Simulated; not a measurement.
BP (I-4m2), PBEsol with spin-orbit coupling, rigid bands: Condition of this run: biaxial stress xx = yy = -2 GPa (compression positive) (the target of the relaxation). band gap 1.01 eV, N_c = 1.40e19 cm⁻³ and N_v = 9.43e18 cm⁻³ at 300 K, conductivity masses along x (a = (0.00, 2.27, 2.25) Å; b = (2.27, 0.00, 2.25) Å; c = (2.27, 2.27, 0.00) Å) of 0.242 mₑ (electrons) and 0.400 mₑ (holes). Take k_BT = 0.02585 eV.

### Question
What thermal injection velocity √(2k_BT/πm) limits a ballistic channel along the direction named?

### Answer
1.09e7 cm/s for electrons and 8.51e6 cm/s for holes, a ratio of √(m_h/m_e) = 1.29, for dilute carriers.

### Question
What built-in voltage has an abrupt junction with N_A = 1e17 and N_D = 1e18 cm⁻³, all dopants ionised?

### Answer
V_bi = E_g/e − (k_BT/e) ln(N_c N_v/(N_A N_D)) = 1.01 − 0.02585 × 7.19 = 0.82 V. It follows the computed gap one for one.

### Question
Find the intrinsic carrier density and the intrinsic Fermi level.

### Answer
n_i = √(N_c N_v) exp(−E_g/2k_BT) = 1.15e19 × exp(−19.53) = 3.8e10 cm⁻³. The level lies (k_BT/2) ln(N_v/N_c) = -5 meV from mid-gap (positive towards the conduction band). Each 0.1 eV added to the gap lowers n_i by a factor of 6.9.

Rigid, parabolic bands with the computed gap; masses take one relaxation time for all states.
